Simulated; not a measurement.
BN (F-43m) under biaxial stress in (001) (compression positive): electron conductivity mass by r2SCAN, rigid bands (plane waves, PAW, scalar-relativistic). The loads refer to the axes of the conventional cubic cell. The unloaded primitive cell:

```cif
data_BN
_chemical_formula_sum 'B1 N1'
_space_group_name_H-M_alt 'P 1'
_space_group_IT_number 1
_cell_length_a 2.54960
_cell_length_b 2.54960
_cell_length_c 2.54960
_cell_angle_alpha 60.000
_cell_angle_beta 60.000
_cell_angle_gamma 60.000
loop_
_space_group_symop_operation_xyz
  'x, y, z'
loop_
_atom_site_label
_atom_site_type_symbol
_atom_site_fract_x
_atom_site_fract_y
_atom_site_fract_z
_atom_site_occupancy
B1 B 0.00000 0.00000 0.00000 1
N1 N 0.25000 0.25000 0.25000 1
```

```
biaxial stress in (001) (compression positive) (GPa)  volume per atom (Å³)  electron conductivity mass (mₑ)
----------------------------------------------------  --------------------  -------------------------------
-36                                                                   6.29                            0.396
-27                                                                   6.17                            0.391
-18                                                                   6.06                            0.386
-9                                                                    5.95                            0.384
0                                                                     5.86                            0.381
9                                                                     5.77                            0.379
18                                                                    5.69                                ?
```

Problem. Fit a straight line to ln(electron conductivity mass) against the load over the rows given, and predict the row at 18 GPa.

Solution. The means are x̄ = -13.500 GPa and ȳ = -0.9516; Σ(x − x̄)(y − ȳ) = -1.360 and Σ(x − x̄)² = 1418, so the slope is -0.0960 % per GPa, and the rows given lie within 0.46 % of the line. At 18 GPa the line gives 0.375 mₑ; the calculation gives 0.378 mₑ, 0.89 % from it.

Masses are for dilute carriers at 300 K, harmonic means over directions unless an axis is named. Spin-orbit coupling is left out. Stresses and pressures are the targets of the relaxation. The structure type is held at every load. Geometry: cell and atoms relaxed with PBEsol.
